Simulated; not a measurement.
monolayer 1T SnSe2 under biaxial strain, atoms relaxed at each strain; no spin-orbit coupling. The unstrained cell has an area of 12.960 Å². With ΔE the energy over the unstrained sheet and ε the strain as a fraction, ΔE/ε² = A·(C11 + C12) + c·ε for a hexagonal sheet at rest.

Computed with PBE (plane waves to 420 eV, PAW).

```json
[
 {"run": "-4 %", "strain (%)": "-4", "ΔE/ε² (eV a cell)": "66.4"},
 {"run": "-2 %", "strain (%)": "-2", "ΔE/ε² (eV a cell)": "?"},
 {"run": "+2 %", "strain (%)": "2", "ΔE/ε² (eV a cell)": "56.4"},
 {"run": "+4 %", "strain (%)": "4", "ΔE/ε² (eV a cell)": "53.4"},
 {"run": "+6 %", "strain (%)": "6", "ΔE/ε² (eV a cell)": "50.6"}
]
```

Question: Fit a straight line y = a·x + b by least squares to the 4 complete rows (x: strain (%); y: ΔE/ε² (eV a cell)).

Answer: the means are x̄ = 2.00 and ȳ = 56.700; Σ(x − x̄)² = 56.000 and Σ(x − x̄)(y − ȳ) = -89.200, so a = -1.593 and b = ȳ − a·x̄ = 59.89. The largest residual is 0.30. The intercept gives the biaxial modulus C11 + C12 = b/A = 74 N/m (1 eV/Å² = 16.02 N/m); the slope is the softening under tension.

Question: What does the line predict for the withheld row, -2 %, and what did the calculation give?

Answer: the line gives 63.1; the calculation gave 62.9, a miss of -0.2, of the size of the fitted rows' scatter and rounding.
